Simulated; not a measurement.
Electronic density of states of amorphous Si60C24N48, density 2.76 g/cm³, on a 2×2×2 Γ-centred mesh with a Gaussian width of 0.1 eV; energies count from the Fermi level, whose place inside the gap is arbitrary. Cell and mesh are small, so fine structure isn't converged. Calculation: PBE, scalar-relativistic without spin-orbit coupling (plane waves to 420 eV, PAW). Sampling: a 2×2×2 Γ-centred mesh; Fermi-Dirac width 0.02 eV; no spin polarisation. At PBE the levels at the filled edge of the gap are localised (band-tail or defect states), and the nearest spread-out levels lie 1.0 eV apart at the zone centre. This spacing is a value of this cell.

The cell was made by melting and quenching with the CHGNet potential and then relaxed with DFT. N atoms were pushed apart under 1.9 Å during the dynamics, to hinder bonds among them. The hot cell started wider than the set density and was brought back towards it in steps. It is the lowest in DFT energy of 4 quenches. It is a model cell: composition and starting density were chosen by hand, and all elements were melted together. No dispersion term was used. Its density started from a set value of 2.78 and ended at 2.76 g/cm³. Cooling (nominally 810 K/ps over its main leg) ran many orders faster than in experiment, which tends to leave more defects and strain. Values belong to this one cell and scatter from quench to quench. Volume and shape were free in the relaxation.

```json
[
 {"E - EF (eV)": "-12.00", "states/(eV atom)": "0.13"},
 {"E - EF (eV)": "-11.90", "states/(eV atom)": "0.05"},
 {"E - EF (eV)": "-11.80", "states/(eV atom)": "0.05"},
 {"E - EF (eV)": "-11.70", "states/(eV atom)": "0.07"},
 {"E - EF (eV)": "-11.60", "states/(eV atom)": "0.02"},
 {"E - EF (eV)": "-11.50", "states/(eV atom)": "0.00"},
 {"E - EF (eV)": "-11.40", "states/(eV atom)": "0.03"},
 {"E - EF (eV)": "-11.30", "states/(eV atom)": "0.10"},
 {"E - EF (eV)": "-11.20", "states/(eV atom)": "0.15"},
 {"E - EF (eV)": "-11.10", "states/(eV atom)": "0.17"},
 {"E - EF (eV)": "-11.00", "states/(eV atom)": "0.15"},
 {"E - EF (eV)": "-10.90", "states/(eV atom)": "0.13"},
 {"E - EF (eV)": "-10.80", "states/(eV atom)": "0.14"},
 {"E - EF (eV)": "-10.70", "states/(eV atom)": "0.21"},
 {"E - EF (eV)": "-10.60", "states/(eV atom)": "0.21"},
 {"E - EF (eV)": "-10.50", "states/(eV atom)": "0.21"},
 {"E - EF (eV)": "-10.40", "states/(eV atom)": "0.22"},
 {"E - EF (eV)": "-10.30", "states/(eV atom)": "0.22"},
 {"E - EF (eV)": "-10.20", "states/(eV atom)": "0.23"},
 {"E - EF (eV)": "-10.10", "states/(eV atom)": "0.25"},
 {"E - EF (eV)": "-10.00", "states/(eV atom)": "0.28"},
 {"E - EF (eV)": "-9.90", "states/(eV atom)": "0.29"},
 {"E - EF (eV)": "-9.80", "states/(eV atom)": "0.24"},
 {"E - EF (eV)": "-9.70", "states/(eV atom)": "0.22"},
 {"E - EF (eV)": "-9.60", "states/(eV atom)": "0.22"},
 {"E - EF (eV)": "-9.50", "states/(eV atom)": "0.26"},
 {"E - EF (eV)": "-9.40", "states/(eV atom)": "0.28"},
 {"E - EF (eV)": "-9.30", "states/(eV atom)": "0.26"},
 {"E - EF (eV)": "-9.20", "states/(eV atom)": "0.24"},
 {"E - EF (eV)": "-9.10", "states/(eV atom)": "0.25"},
 {"E - EF (eV)": "-9.00", "states/(eV atom)": "0.25"},
 {"E - EF (eV)": "-8.90", "states/(eV atom)": "0.26"},
 {"E - EF (eV)": "-8.80", "states/(eV atom)": "0.26"},
 {"E - EF (eV)": "-8.70", "states/(eV atom)": "0.27"},
 {"E - EF (eV)": "-8.60", "states/(eV atom)": "0.25"},
 {"E - EF (eV)": "-8.50", "states/(eV atom)": "0.23"},
 {"E - EF (eV)": "-8.40", "states/(eV atom)": "0.23"},
 {"E - EF (eV)": "-8.30", "states/(eV atom)": "0.26"},
 {"E - EF (eV)": "-8.20", "states/(eV atom)": "0.28"},
 {"E - EF (eV)": "-8.10", "states/(eV atom)": "0.32"},
 {"E - EF (eV)": "-8.00", "states/(eV atom)": "0.33"},
 {"E - EF (eV)": "-7.90", "states/(eV atom)": "0.34"},
 {"E - EF (eV)": "-7.80", "states/(eV atom)": "0.32"},
 {"E - EF (eV)": "-7.70", "states/(eV atom)": "0.34"},
 {"E - EF (eV)": "-7.60", "states/(eV atom)": "0.36"},
 {"E - EF (eV)": "-7.50", "states/(eV atom)": "0.35"},
 {"E - EF (eV)": "-7.40", "states/(eV atom)": "0.34"},
 {"E - EF (eV)": "-7.30", "states/(eV atom)": "0.34"},
 {"E - EF (eV)": "-7.20", "states/(eV atom)": "0.34"},
 {"E - EF (eV)": "-7.10", "states/(eV atom)": "0.37"},
 {"E - EF (eV)": "-7.00", "states/(eV atom)": "0.38"},
 {"E - EF (eV)": "-6.90", "states/(eV atom)": "0.35"},
 {"E - EF (eV)": "-6.80", "states/(eV atom)": "0.35"},
 {"E - EF (eV)": "-6.70", "states/(eV atom)": "0.37"},
 {"E - EF (eV)": "-6.60", "states/(eV atom)": "0.36"},
 {"E - EF (eV)": "-6.50", "states/(eV atom)": "0.38"},
 {"E - EF (eV)": "-6.40", "states/(eV atom)": "0.40"},
 {"E - EF (eV)": "-6.30", "states/(eV atom)": "0.39"},
 {"E - EF (eV)": "-6.20", "states/(eV atom)": "0.37"},
 {"E - EF (eV)": "-6.10", "states/(eV atom)": "0.39"},
 {"E - EF (eV)": "-6.00", "states/(eV atom)": "0.42"},
 {"E - EF (eV)": "-5.90", "states/(eV atom)": "0.43"},
 {"E - EF (eV)": "-5.80", "states/(eV atom)": "0.41"},
 {"E - EF (eV)": "-5.70", "states/(eV atom)": "0.36"},
 {"E - EF (eV)": "-5.60", "states/(eV atom)": "0.40"},
 {"E - EF (eV)": "-5.50", "states/(eV atom)": "0.46"},
 {"E - EF (eV)": "-5.40", "states/(eV atom)": "0.43"},
 {"E - EF (eV)": "-5.30", "states/(eV atom)": "0.40"},
 {"E - EF (eV)": "-5.20", "states/(eV atom)": "0.41"},
 {"E - EF (eV)": "-5.10", "states/(eV atom)": "0.39"},
 {"E - EF (eV)": "-5.00", "states/(eV atom)": "0.38"},
 {"E - EF (eV)": "-4.90", "states/(eV atom)": "0.41"},
 {"E - EF (eV)": "-4.80", "states/(eV atom)": "0.42"},
 {"E - EF (eV)": "-4.70", "states/(eV atom)": "0.39"},
 {"E - EF (eV)": "-4.60", "states/(eV atom)": "0.39"},
 {"E - EF (eV)": "-4.50", "states/(eV atom)": "0.42"},
 {"E - EF (eV)": "-4.40", "states/(eV atom)": "0.42"},
 {"E - EF (eV)": "-4.30", "states/(eV atom)": "0.41"},
 {"E - EF (eV)": "-4.20", "states/(eV atom)": "0.40"},
 {"E - EF (eV)": "-4.10", "states/(eV atom)": "0.39"},
 {"E - EF (eV)": "-4.00", "states/(eV atom)": "0.38"},
 {"E - EF (eV)": "-3.90", "states/(eV atom)": "0.38"},
 {"E - EF (eV)": "-3.80", "states/(eV atom)": "0.40"},
 {"E - EF (eV)": "-3.70", "states/(eV atom)": "0.41"},
 {"E - EF (eV)": "-3.60", "states/(eV atom)": "0.37"},
 {"E - EF (eV)": "-3.50", "states/(eV atom)": "0.34"},
 {"E - EF (eV)": "-3.40", "states/(eV atom)": "0.39"},
 {"E - EF (eV)": "-3.30", "states/(eV atom)": "0.41"},
 {"E - EF (eV)": "-3.20", "states/(eV atom)": "0.39"},
 {"E - EF (eV)": "-3.10", "states/(eV atom)": "0.40"},
 {"E - EF (eV)": "-3.00", "states/(eV atom)": "0.40"},
 {"E - EF (eV)": "-2.90", "states/(eV atom)": "0.37"},
 {"E - EF (eV)": "-2.80", "states/(eV atom)": "0.38"},
 {"E - EF (eV)": "-2.70", "states/(eV atom)": "0.39"},
 {"E - EF (eV)": "-2.60", "states/(eV atom)": "0.38"},
 {"E - EF (eV)": "-2.50", "states/(eV atom)": "0.39"},
 {"E - EF (eV)": "-2.40", "states/(eV atom)": "0.37"},
 {"E - EF (eV)": "-2.30", "states/(eV atom)": "0.36"},
 {"E - EF (eV)": "-2.20", "states/(eV atom)": "0.37"},
 {"E - EF (eV)": "-2.10", "states/(eV atom)": "0.35"},
 {"E - EF (eV)": "-2.00", "states/(eV atom)": "0.30"},
 {"E - EF (eV)": "-1.90", "states/(eV atom)": "0.29"},
 {"E - EF (eV)": "-1.80", "states/(eV atom)": "0.28"},
 {"E - EF (eV)": "-1.70", "states/(eV atom)": "0.24"},
 {"E - EF (eV)": "-1.60", "states/(eV atom)": "0.20"},
 {"E - EF (eV)": "-1.50", "states/(eV atom)": "0.16"},
 {"E - EF (eV)": "-1.40", "states/(eV atom)": "0.17"},
 {"E - EF (eV)": "-1.30", "states/(eV atom)": "0.23"},
 {"E - EF (eV)": "-1.20", "states/(eV atom)": "0.21"},
 {"E - EF (eV)": "-1.10", "states/(eV atom)": "0.19"},
 {"E - EF (eV)": "-1.00", "states/(eV atom)": "0.22"},
 {"E - EF (eV)": "-0.90", "states/(eV atom)": "0.16"},
 {"E - EF (eV)": "-0.80", "states/(eV atom)": "0.09"},
 {"E - EF (eV)": "-0.70", "states/(eV atom)": "0.03"},
 {"E - EF (eV)": "-0.60", "states/(eV atom)": "0.00"},
 {"E - EF (eV)": "-0.50", "states/(eV atom)": "0.00"},
 {"E - EF (eV)": "-0.40", "states/(eV atom)": "0.00"},
 {"E - EF (eV)": "-0.30", "states/(eV atom)": "0.02"},
 {"E - EF (eV)": "-0.20", "states/(eV atom)": "0.07"},
 {"E - EF (eV)": "-0.10", "states/(eV atom)": "0.05"},
 {"E - EF (eV)": "0.00", "states/(eV atom)": "0.01"},
 {"E - EF (eV)": "0.10", "states/(eV atom)": "0.04"},
 {"E - EF (eV)": "0.20", "states/(eV atom)": "0.07"},
 {"E - EF (eV)": "0.30", "states/(eV atom)": "0.04"},
 {"E - EF (eV)": "0.40", "states/(eV atom)": "0.05"},
 {"E - EF (eV)": "0.50", "states/(eV atom)": "0.12"},
 {"E - EF (eV)": "0.60", "states/(eV atom)": "0.17"},
 {"E - EF (eV)": "0.70", "states/(eV atom)": "0.17"},
 {"E - EF (eV)": "0.80", "states/(eV atom)": "0.12"},
 {"E - EF (eV)": "0.90", "states/(eV atom)": "0.12"},
 {"E - EF (eV)": "1.00", "states/(eV atom)": "0.15"},
 {"E - EF (eV)": "1.10", "states/(eV atom)": "0.16"},
 {"E - EF (eV)": "1.20", "states/(eV atom)": "0.16"},
 {"E - EF (eV)": "1.30", "states/(eV atom)": "0.19"},
 {"E - EF (eV)": "1.40", "states/(eV atom)": "0.19"},
 {"E - EF (eV)": "1.50", "states/(eV atom)": "0.18"},
 {"E - EF (eV)": "1.60", "states/(eV atom)": "0.20"},
 {"E - EF (eV)": "1.70", "states/(eV atom)": "0.22"},
 {"E - EF (eV)": "1.80", "states/(eV atom)": "0.24"},
 {"E - EF (eV)": "1.90", "states/(eV atom)": "0.23"},
 {"E - EF (eV)": "2.00", "states/(eV atom)": "0.21"},
 {"E - EF (eV)": "2.10", "states/(eV atom)": "0.21"},
 {"E - EF (eV)": "2.20", "states/(eV atom)": "0.21"},
 {"E - EF (eV)": "2.30", "states/(eV atom)": "0.20"},
 {"E - EF (eV)": "2.40", "states/(eV atom)": "0.24"},
 {"E - EF (eV)": "2.50", "states/(eV atom)": "0.27"},
 {"E - EF (eV)": "2.60", "states/(eV atom)": "0.29"},
 {"E - EF (eV)": "2.70", "states/(eV atom)": "0.30"},
 {"E - EF (eV)": "2.80", "states/(eV atom)": "0.31"},
 {"E - EF (eV)": "2.90", "states/(eV atom)": "0.32"},
 {"E - EF (eV)": "3.00", "states/(eV atom)": "0.34"}
]
```

The level gap on this mesh is 0.27 eV; the broadening fills part of it in the curve.
